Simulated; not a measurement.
# Se: element substitutions

The parent structure is Se (space group P3_121, No. 152; made of chains).

```
Se
1.0
    4.03907     0.00000     0.00000
   -2.01954     3.49794     0.00000
    0.00000     0.00000     5.12041
Se
3
Cartesian
  0.50217   0.86978   2.56020
  3.03473   0.00000   4.26701
 -1.51737   2.62816   0.85340
```

Each row replaces one element on all its sites; cell and atoms are relaxed.

Levels (PAW, earlier PAW set): PBEsol (420 eV, scalar-relativistic without spin-orbit coupling); r2SCAN (500 eV, no spin-orbit coupling); PBEsol+SOC (420 eV, noncollinear with spin-orbit coupling).

Band gaps by level, all at the geometries relaxed with PBEsol:

```json
[
 {"case": "base", "PBEsol": "0.39 eV", "r2SCAN": "0.67 eV", "PBEsol+SOC": "0.32 eV"},
 {"case": "Se → Br", "PBEsol": "zero", "r2SCAN": "zero", "PBEsol+SOC": "zero"},
 {"case": "Se → Pb", "PBEsol": "zero", "r2SCAN": "zero", "PBEsol+SOC": "zero"}
]
```

Single points use the geometry relaxed with PBEsol. Differences between runs with and without spin-orbit coupling are approximate. No phonon test of stability was made. The runs without spin-orbit coupling are not spin-polarised. Both substituted cells left the parent's chain structure on relaxing: Br became simple cubic (Pm-3m) and Pb face-centred cubic (Fm-3m), each with one atom per primitive cell. The zero gaps belong to these structures. The simple cubic Br is hypothetical: ordinary solid bromine is made of Br2 molecules and is an insulator. No dispersion term is included in the PBEsol runs.
